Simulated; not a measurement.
The reference is Na$_{2}$S in the anti-fluorite structure (space group Fm-3m, No. 225; a = 6.501 Å). Axes: x, y, z lie along the cube axes.

The values are results of Kohn–Sham DFT with the PBEsol functional, run with PAW and 420 eV plane waves, no SOC, not measurements.

Perturbation: uniaxial strain ε_zz = +1.50 %, all other strain components held at zero, atoms relaxed at fixed cell.

Task: Predict the stress tensor and what it implies for the stiffness.

Result: Stress of the strained cell less that of the base (GPa, compression positive):
```
  -0.23    0.00    0.00
   0.00   -0.23    0.00
   0.00    0.00   -0.82
```

Then −Δσ_ii/ε with ε = 0.0150 gives secant stiffness values (nonlinear terms included at this strain): C33 ≈ 54 GPa.

No phonon test of stability was made.
